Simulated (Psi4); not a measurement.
Psi4 1.11, TPSS/def2-tzvp: Si(H)(F)(Me)(Vi) (C=C[SiH](C)F), 12 atoms. The geometry is a generated start, not checked to be a minimum at this level.

| Quantity | Value |
|---|---|
| task | gradient |
| method | tpss |
| basis | def2-tzvp |
| memory | 7 GB |
| scf_type | df (default) |
| guess | auto, which took SAD (default) |
| diis_max_vecs | 10 (default) |
| scf_initial_accelerator | adiis (default) |
| e_convergence | 1e-08 (default) |
| d_convergence | 1e-08 (default) |
| basis functions (reference run) | 203 |
| grid points (reference run) | 2190600 |

```xyz
12

Si     0.4299     0.7315    -0.3286
C      1.7695    -0.6066    -0.4478
F      0.6994     1.5820     1.0271
C     -1.2935    -0.0144    -0.1813
C     -1.9823    -0.0957     0.9477
H      0.5167     1.7339    -1.3855
H      1.6294    -1.2240    -1.3300
H      2.7607    -0.1643    -0.5092
H      1.7554    -1.2614     0.4201
H     -1.7375    -0.4140    -1.0857
H     -1.5828     0.2751     1.8774
H     -2.9650    -0.5421     0.9957
```

Differences are taken against the run with dft_radial_points = 200, dft_spherical_points = 974, dft_pruning_scheme = none (default); no run here is proven converged. One run each, on a shared machine, so no times are given.

Settings tried, all else as in the reference:
- dft_radial_points = 25, dft_spherical_points = 50
- dft_radial_points = 150, dft_spherical_points = 770
- dft_radial_points = 50, dft_spherical_points = 194
- dft_radial_points = 75 (default), dft_spherical_points = 434
- dft_radial_points = 99, dft_spherical_points = 590, dft_pruning_scheme = treutler
- dft_radial_points = 75 (default), dft_spherical_points = 302 (default)
- dft_radial_points = 35, dft_spherical_points = 110
- dft_radial_points = 99, dft_spherical_points = 590
- dft_radial_points = 75 (default), dft_spherical_points = 302 (default), dft_pruning_scheme = robust
- dft_radial_points = 99, dft_spherical_points = 590, dft_pruning_scheme = robust
- dft_radial_points = 75 (default), dft_spherical_points = 302 (default), dft_pruning_scheme = treutler

Problem. Sort the settings: which keep to the reference within 10 meV/atom in energy, 100 meV/Å in forces (largest component), and which don't?

Solution. Within it: dft_radial_points = 150, dft_spherical_points = 770; dft_radial_points = 99, dft_spherical_points = 590, dft_pruning_scheme = robust; dft_radial_points = 99, dft_spherical_points = 590; dft_radial_points = 75 (default), dft_spherical_points = 434; dft_radial_points = 75 (default), dft_spherical_points = 302 (default); dft_radial_points = 75 (default), dft_spherical_points = 302 (default), dft_pruning_scheme = robust; dft_radial_points = 50, dft_spherical_points = 194; dft_radial_points = 35, dft_spherical_points = 110. Outside: dft_radial_points = 99, dft_spherical_points = 590, dft_pruning_scheme = treutler; dft_radial_points = 75 (default), dft_spherical_points = 302 (default), dft_pruning_scheme = treutler; dft_radial_points = 25, dft_spherical_points = 50.

| setting | grid points | energy against the reference | difference in forces (largest component) |
|---|---|---|---|
| the reference | 2190600 | — | — |
| dft_radial_points = 150, dft_spherical_points = 770 | 1306823 | under 0.001 meV/atom | 1.4 meV/Å |
| dft_radial_points = 99, dft_spherical_points = 590, dft_pruning_scheme = robust | 465292 | +0.0024 meV/atom | 1.8 meV/Å |
| dft_radial_points = 99, dft_spherical_points = 590 | 663530 | +0.0024 meV/atom | 1.8 meV/Å |
| dft_radial_points = 75 (default), dft_spherical_points = 434 | 371322 | +0.0081 meV/atom | 5.9 meV/Å |
| dft_radial_points = 75 (default), dft_spherical_points = 302 (default) | 258480 | −0.0063 meV/atom | 7.4 meV/Å |
| dft_radial_points = 75 (default), dft_spherical_points = 302 (default), dft_pruning_scheme = robust | 177662 | −0.0056 meV/atom | 7.8 meV/Å |
| dft_radial_points = 50, dft_spherical_points = 194 | 112630 | +0.080 meV/atom | 25 meV/Å |
| dft_radial_points = 35, dft_spherical_points = 110 | 44838 | −6.9 meV/atom | 70 meV/Å |
| dft_radial_points = 99, dft_spherical_points = 590, dft_pruning_scheme = treutler | 347500 | +1.5 meV/atom | 160 meV/Å |
| dft_radial_points = 75 (default), dft_spherical_points = 302 (default), dft_pruning_scheme = treutler | 142814 | +1.4 meV/atom | 160 meV/Å |
| dft_radial_points = 25, dft_spherical_points = 50 | 14609 | +8.0 meV/atom | 440 meV/Å |

Total energies are compared; such shifts often cancel in part in energy differences. The gradients leave out the derivatives of the grid weights. The tolerance is a choice made for this comparison.
